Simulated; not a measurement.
**H2O on different surfaces**

These are PBE-D3(BJ) (plane waves to 420 eV, PAW) values and carry that method's errors. Electronic energies at 0 K: ends relaxed, saddle points by climbing-image NEB or a search from the band's top, no zero-point energy. Cells are small and meshes coarse, so shifts of a tenth of an eV or more with better settings are possible. Spin is allowed only where an open shell was expected (on metallic slabs mostly not); no spin-orbit coupling or Hubbard U; partial vibrational analyses found one imaginary mode at each saddle point but that of TMI, which was not checked; each end was relaxed from one prepared geometry.

```tsv
surface	step	adsorption (eV)	reaction energy (eV)	barrier (eV)
Si(111):H with two OH	H2O attacks the fragment of TMG (twice exchanged) and alkane forms, starting from the surface left by an earlier step (the surface fragment of TMG exchanges a second ligand with a neighbouring O-H group), after CH4 has left	-0.76	0.22	…
Si(111):H with one OH	H2O attacks the fragment of TMA (twice exchanged) and alkane forms, starting from the surface left by an earlier step (the surface fragment of TMA exchanges a second ligand with a neighbouring Si-H group), after CH4 has left	-	-0.34	0.88
Si(100)-2x1:H with two OH	H2O attacks the fragment of TMI (twice exchanged) and alkane forms, starting from the surface left by an earlier step (the surface fragment of TMI exchanges a second ligand with a neighbouring O-H group), after CH4 has left	-0.72	0.25	1.38
Si(100)-2x1:H with one OH	H2O attacks the fragment of TiCl4 (twice exchanged) and HCl forms, starting from the surface left by an earlier step (the surface fragment of TiCl4 exchanges a second ligand with a neighbouring Si-H group), after HCl has left	-0.46	0.42	0.71
```

Q: What belongs in the gap marked "…"? (A "-" means that no value is given.)

A: 
- Si(111):H with two OH, barrier (eV): 1.45

Here TMA is trimethylaluminium monomer, Al(CH3)3; TMG is trimethylgallium; TMI is trimethylindium.
